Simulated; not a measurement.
# Effect of tensor shear ε_yz = −2.82 % on Ag

Consider Ag in the fcc (Cu type) structure (space group Fm-3m, No. 225; a = 4.148 Å; relaxed with 0.1 eV smearing). Axes: x, y, z lie along the cube axes.

It is then changed as follows: tensor shear ε_yz = −2.82 % (engineering shear γ = -0.0564); the atoms relax in the strained cell.

Calculations: PBE, PAW, 420 eV (no spin-orbit coupling). Settings: 27×27×27 k-points, 0.1 eV Fermi–Dirac smearing.

```tsv
quantity	base	changed	shift
space group	Fm-3m (No. 225)	Immm (No. 71)	–
shortest interatomic distance	2.933 Å	2.851 Å	-0.0827 Å
energy relative to the base (free energy F)	0 meV/atom	+7.2 meV/atom	+7.2 meV/atom
pressure (mean of the normal stresses, compression positive)	0.0 GPa	0.3 GPa	+0.3 GPa
band gap	zero	zero	–
stress (xx, yy, zz, yz, xz, xy; compression positive)	–	(0.0, 0.5, 0.5, 2.3, 0.0, 0.0) GPa	–
```

Cost of the whole job for the changed cell (relaxation, final SCF and bands): roughly 70 core-seconds.

Whether these cells are dynamically stable was not tested.
